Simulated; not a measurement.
# Effect of pressure 3 GPa on MoS2

The parent structure is MoS2 in the 2H-MoS2 type structure (space group P6_3/mmc, No. 194; a = 3.109 Å, c = 11.709 Å; layered, stacked along the Cartesian z axis).

It is then changed as follows: cell and atoms relaxed at a pressure of 3 GPa.

The values are results of plane-wave PAW DFT at the PBEsol-D3(BJ) level (unnamed code 420 eV), no spin-orbit coupling, not measurements. Γ-centred 12×12×3 mesh, Fermi–Dirac width 0.05 eV.

The volume per atom drops by 0.595 Å³ to 15.74 Å³ and the density goes up by 0.21 g/cm³ to 5.63 g/cm³. The c/a ratio shrinks by 0.053 to 3.713 and the shortest interatomic distance drops by 0.0086 Å (2.380 Å → 2.372 Å). The enthalpy H = E + PV relative to the base's energy amounts to +0.30 eV/atom and the band gap drops by 0.17 eV to 0.35 eV. The gap character remains indirect, Γ → K–Γ (44 % along) and the smallest direct gap rises by 0.02 eV (1.79 eV → 1.81 eV). The mean gap deformation potential ΔEg/Δln V comes out as +4.5 eV and the width of the top valence band rises by 0.11 eV, from 1.88 eV to 1.99 eV. The hole mass goes from 1.1 mₑ along c, 0.50 mₑ across (at Γ) to 1.3 mₑ along c, 0.42 mₑ across (at Γ) and the valence-band top at Γ (three highest levels, from the VBM) changes from 0.00, -0.96, -1.60 eV to 0.00, -0.84, -1.80 eV.

Cost of the whole job for the changed cell (relaxation, final SCF and bands): roughly 70 core-seconds.

Load acts through the strain it causes; cell and atoms are relaxed under it. Effective masses come from finite differences of ±0.01 Å⁻¹. Stability against distortions was not tested.
